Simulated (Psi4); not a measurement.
Psi4 1.11, BP86/def2-svp: Al(Me)2(NEtMe) (CC[N](C)[Al]([CH3])[CH3]), 21 atoms. The geometry is a generated start, not checked to be a minimum at this level.

| Property | Result |
|---|---|
| task | energy |
| method | bp86 |
| basis | def2-svp |
| memory | 3 GB |
| maxiter | 100 |
| keys of the molecule block | symmetry c1 |
| scf_type | df (default) |
| e_convergence | 1e-06 (default) |
| d_convergence | 1e-06 (default) |
| dft_radial_points | 75 (default) |
| dft_spherical_points | 302 (default) |
| basis functions | 172 |
| grid points | 445197 |

```xyz
21

Al     0.9010    -0.5447     0.6897
C      2.5667     0.2056    -0.1152
H      3.3252    -0.5732    -0.2411
H      3.0255     0.9743     0.5143
H      2.4004     0.6583    -1.0965
C      0.9113    -1.9316     2.1227
H      0.3081    -2.8124     1.8851
H      0.5284    -1.5465     3.0733
H      1.9293    -2.2856     2.3120
N     -0.6898     0.0798     0.0994
C     -1.9304    -0.6724     0.1049
C     -0.8093     1.4114    -0.4604
C     -1.0099     1.4410    -1.9780
H     -2.2707    -0.9190    -0.9076
H     -2.7322    -0.1171     0.6069
H     -1.7647    -1.6071     0.6430
H     -1.6405     1.9509     0.0204
H      0.1194     1.9431    -0.2196
H     -1.9592     0.9888    -2.2543
H     -1.0001     2.4683    -2.3346
H     -0.2083     0.8881    -2.4644
```

With the defaults (diis = true, scf_initial_accelerator = adiis, damping_percentage = 0, guess = auto, which took SAD, diis_max_vecs = 10, diis_start = 1, soscf = false, soscf_start_convergence = 0.01, level_shift = 0, level_shift_cutoff = 0.01) it converges in 10 SCF iterations. One run each on 2 threads, with these changes:
- diis_max_vecs = 6
- level_shift = 0.1, level_shift_cutoff = 0.001
- guess = modhuckel
- scf_initial_accelerator = none
- scf_initial_accelerator = ediis
- diis = false, scf_initial_accelerator = none, damping_percentage = 60
- diis_start = 4
- soscf = true, soscf_start_convergence = 0.001
- diis_max_vecs = 20

**Question.** Which of these changes keep the SCF from converging, or lead it to another solution?

**Answer.** No convergence: diis = false, scf_initial_accelerator = none, damping_percentage = 60 (the run ends without SCF convergence in 100 iterations). The rest reach the solution of the defaults.

| setting | SCF iterations | JK calls | end |
|---|---|---|---|
| soscf = true, soscf_start_convergence = 0.001 | 8 | 19 | same solution |
| the defaults | 10 | 11 | same solution |
| guess = modhuckel | 10 | 31 | same solution |
| diis_max_vecs = 20 | 10 | 11 | same solution |
| scf_initial_accelerator = none | 10 | 11 | same solution |
| diis_max_vecs = 6 | 10 | 11 | same solution |
| scf_initial_accelerator = ediis | 10 | 11 | same solution |
| level_shift = 0.1, level_shift_cutoff = 0.001 | 10 | 11 | same solution |
| diis_start = 4 | 18 | 19 | same solution |
| diis = false, scf_initial_accelerator = none, damping_percentage = 60 | 100 | 101 | no convergence |

An SOSCF iteration holds several JK calls; a Hückel guess adds calls on atoms. 1 further run of the study ended by our limits or in an error and is left out.
